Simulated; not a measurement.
## Response to strain in SrTiO3

Base system: SrTiO$_{3}$ in the cubic perovskite structure (space group Pm-3m, No. 221).

```
SrTiO3
1.0
    3.93642     0.00000     0.00000
    0.00000     3.93642     0.00000
    0.00000     0.00000     3.93642
Sr Ti O
1 1 3
Direct
  0.00000   0.00000   0.00000
  0.50000   0.50000   0.50000
  0.50000   0.00000   0.50000
  0.00000   0.50000   0.50000
  0.50000   0.50000   0.00000
```

Cartesian axes are those of the cell as printed.

Strains are applied to the cell and any free atomic positions relax; under biaxial strain the out-of-plane vector relaxes too.

Calculations: PBE, spin-orbit coupling left out.

Notes on the quantities. energy relative to the base: free energy F; pressure: mean of the normal stresses, compression positive.

```csv
change,energy relative to the base,volume per atom,pressure,band gap
base,0 meV/atom,12.20 Å³,0.01 GPa,1.84 eV
"biaxial strain +0.60 %, plane normal [001], relaxed out of plane",+0.9 meV/atom,(withheld),-1.36 GPa,1.81 eV
"biaxial strain +1.20 %, plane normal [001], relaxed out of plane",+3.7 meV/atom,(withheld),-2.63 GPa,1.78 eV
"biaxial strain +1.80 %, plane normal [001], relaxed out of plane",+8.1 meV/atom,12.51 Å³,-3.83 GPa,1.75 eV
"biaxial strain +2.40 %, plane normal [001], relaxed out of plane",+14 meV/atom,12.61 Å³,-4.95 GPa,(withheld)
"biaxial strain +3.00 %, plane normal [001], relaxed out of plane",+22 meV/atom,12.72 Å³,-6.01 GPa,1.70 eV
```

Question: Some entries are withheld; estimate them.

Answer: 
- biaxial strain +0.60 %, plane normal [001], relaxed out of plane, volume per atom: 12.30 Å³
- biaxial strain +1.20 %, plane normal [001], relaxed out of plane, volume per atom: 12.40 Å³
- biaxial strain +2.40 %, plane normal [001], relaxed out of plane, band gap: 1.72 eV

No phonon test of stability was made. All final runs are without spin polarisation. Many cubic perovskites are stable only at high temperature; tilts and polar distortions were not tested.
